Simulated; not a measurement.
Stackings of Ru, each relaxed in full; most need not occur in nature. Hexagonality is the share of layers with hexagonal neighbours. Left out are stackings that lost their coordination; one stacking stands for each hexagonality.

Level of theory: PBE (plane waves to 420 eV, PAW). No spin–orbit coupling; the runs are not spin-polarised.

```tsv
polytype (h, c layers)	hexagonality (%)	energy over the cubic stacking (meV/atom)
8H (hcccccch)	25.00	-28
6H (hcchcc)	33.30	-37
15R (hcchc)	40.00	-34
8H (hcchchhc)	50.00	-49
7H (hccchhh)	57.10	withheld
6H (hchhhc)	66.70	-67
8H (hchhhhhc)	75.00	-76
15R (hchhh)	80.00	-86
2H (hh)	100.0	-113
```

Q: Fit y = a + b x to the rows shown by least squares, with x the second column and y the third, and predict the withheld row.

A: The fit gives a = 5.1 and b = -1.13, with a root-mean-square miss of 4.1 on the rows shown. At x = 57.10 it predicts -59; the run gives -60, a miss of +1.
